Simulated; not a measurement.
The parent structure is GaAs in the zinc blende structure (space group F-43m, No. 216; a = 5.6667 Å).

The other end (x = 1) is AlAs in the zinc blende structure (space group F-43m, No. 216): 22.88 Å³/atom, gap 1.82 eV.

Calculations: Kohn–Sham DFT with the r2SCAN functional, run with PAW and 500 eV plane waves, no spin-orbit coupling.

Base values:

- Band gap: 0.96 eV
- Valence-band top at Γ: 0.00, 0.00, 0.00 eV

One thing is altered: a fraction x = 0.5 of the Ga sites is given to Al, ordered in a cell of 8 atoms (starting symmetry Pmn2_1) and fully relaxed.

Starting cell:

```yaml
crystal:
  lattice:
    - [0.00000, -2.83616, -2.83616]
    - [-5.67233, 0.00000, 0.00000]
    - [0.00000, 5.67233, -5.67233]
  atoms:
    - { symbol: As, position: [0.50000, 0.25000, 0.00000] }
    - { symbol: As, position: [0.00000, 0.75000, 0.75000] }
    - { symbol: As, position: [0.50000, 0.25000, 0.50000] }
    - { symbol: As, position: [0.00000, 0.75000, 0.25000] }
    - { symbol: Al, position: [0.00000, 0.00000, 0.00000] }
    - { symbol: Al, position: [0.50000, 0.50000, 0.75000] }
    - { symbol: Ga, position: [0.00000, 0.00000, 0.50000] }
    - { symbol: Ga, position: [0.50000, 0.50000, 0.25000] }
```

### Question
What happens to the band gap, valence-band top at Γ and deviation of the volume from the linear?

### Answer
The band gap rises by 0.77 eV to 1.73 eV; the valence-band top at Γ (three highest levels, from the VBM) goes from 0.00, 0.00, 0.00 eV to 0.00, -0.01, -0.01 eV; the deviation of the volume from the linear (Vegard-type) interpolation is 0.0 %.

These are small ordered cells, not random alloys; other orderings at the same x differ. No phonon test of stability was made.
